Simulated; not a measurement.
We consider CoSn (P6/mmm, No. 191), described by PBE (plane waves, PAW).

Run with plane-wave cutoff 520 eV, 12×12×16 k mesh (along the axes of the cell as run), Fermi–Dirac smearing of 0.039 eV, no spin polarisation, scalar-relativistic PAW data made under PBE.

Computed at the level's own relaxed cell.

Hill averages of the elastic tensor: K = 127.7 GPa, G = 72.3 GPa. Volume 17.128 Å³/atom, mean atomic mass 88.822 u.

### Question
Work out the density, the sound velocities of a polycrystal and the elastic Debye temperature, and Pugh's ratio at this level.

### Answer
ρ = 1.66054 × 88.822/17.128 = 8.611 g/cm³. v_l = √[(K + 4G/3)/ρ] = 5.101 km/s and v_t = √(G/ρ) = 2.898 km/s. The mean follows from 3/v_m³ = 1/v_l³ + 2/v_t³: v_m = 3.222 km/s. Θ_D = (ħ/k_B) v_m (6π²/V)^(1/3) = 76.38 K Å s/km × 3.222 × 1.5121 Å⁻¹ = 372 K, counting all atoms of the cell. K/G = 1.77, to be set beside Pugh's rough bound of 1.75 between brittle and ductile metals.

The program is a code for electronic structure.
